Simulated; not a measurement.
**Na, alloy series**

Consider Na in the bcc (W type) structure (space group Im-3m, No. 229; a = 4.222 Å).

The other end (x = 1) is Li in the bcc (W type) structure (space group Im-3m, No. 229): 21.03 Å³/atom, gap zero.

Li replaces a fraction x of Na; each row is one arrangement (x, atoms in the cell, starting space group or random), fully relaxed.

The values are results of plane-wave PAW DFT at the r2SCAN level (unnamed code 500 eV), without spin-orbit coupling, not measurements.

Notes on the quantities. mixing energy: to 0.01 eV only: unlike meshes or grids.

```csv
change,mixing energy,shortest interatomic distance
base,–,3.656 Å
"x(Li) = 0.25, 4 atoms, R-3m",+0.03 eV/atom,3.512 Å
"x(Li) = 0.25, 4 atoms, Fm-3m",+0.03 eV/atom,3.517 Å
"x(Li) = 0.333, 3 atoms, P-3m1",+0.04 eV/atom,3.458 Å
"x(Li) = 0.5, 2 atoms, Pm-3m",+0.05 eV/atom,3.369 Å
"x(Li) = 0.667, 3 atoms, P-3m1",+0.05 eV/atom,3.226 Å
"x(Li) = 0.75, 4 atoms, P4/mmm",+0.04 eV/atom,3.199 Å
```

Each cell is one ordered arrangement of few atoms, which overstates ordering effects compared with a random alloy. Whether these cells are dynamically stable was not tested.
